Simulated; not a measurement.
System: spinel HgCr2O4. Method: PBE (PAW).

Settings: plane-wave cutoff 520 eV, 8×8×8 k mesh, Fermi–Dirac smearing 0.01 eV, spin-polarised with parallel moments, scalar-relativistic PAW data made under PBE.

Computed at the level's own relaxed cell.

Problem. Estimate the lattice constant a that the calculation returns.

Solution. 
- lattice constant a: 8.767 Å

Note: the magnetic order was assumed, not searched for or taken from measurement; functionals without U or exact exchange can leave correlated insulators metallic, so the missing gap need not be real.

Spin–orbit coupling is not included; it can open a gap where bands touch, and shift volumes and moduli.

The computed numbers hold no vibrational or temperature effects.
